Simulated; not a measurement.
The reference is InP in the zinc blende structure (space group F-43m, No. 216; a = 5.960 Å). Axes: x, y, z lie along the cube axes.

All numbers come from PBE (plane waves to 420 eV, PAW, no spin-orbit coupling), earlier PAW set.

A first run, uniaxial strain ε_xx = +1.56 %, gives secant values C11 ≈ 85 GPa and C12 ≈ 43 GPa from its stress. A second run applies biaxial strain −2.22 %, plane normal [001], relaxed out of plane.

What does linear elasticity predict for −ε⊥/ε∥ in the second run, and what does the run give?

Linear elasticity: 2 C12/C11 = 1.01. The run gives 1.04; any difference comes from nonlinear terms at these strains and numerical noise.

No phonon test of stability was made.

The program is a quantum-chemistry and plane-wave code.
